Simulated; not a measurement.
BeTe (F-43m), PBEsol with spin-orbit coupling, rigid bands: Condition of this run: spin-orbit coupling switched on. band gap 1.54 eV, N_c = 2.45e19 cm⁻³ and N_v = 1.26e19 cm⁻³ at 300 K, conductivity masses of 0.363 mₑ (electrons) and 0.383 mₑ (holes). Take k_BT = 0.02585 eV.

Task: What thermal injection velocity √(2k_BT/πm) limits a ballistic channel?

Result: 8.93e6 cm/s for electrons and 8.69e6 cm/s for holes, a ratio of √(m_h/m_e) = 1.03, for dilute carriers.

Task: Find the intrinsic carrier density and the intrinsic Fermi level.

Result: n_i = √(N_c N_v) exp(−E_g/2k_BT) = 1.76e19 × exp(−29.78) = 2.0e6 cm⁻³. The level lies (k_BT/2) ln(N_v/N_c) = -9 meV from mid-gap (positive towards the conduction band). Each 0.1 eV added to the gap lowers n_i by a factor of 6.9.

Task: What built-in voltage has an abrupt junction with N_A = 1e16 and N_D = 1e18 cm⁻³, all dopants ionised?

Result: V_bi = E_g/e − (k_BT/e) ln(N_c N_v/(N_A N_D)) = 1.54 − 0.02585 × 10.34 = 1.27 V. It follows the computed gap one for one.

Rigid, parabolic bands with the computed gap; masses take one relaxation time for all states.
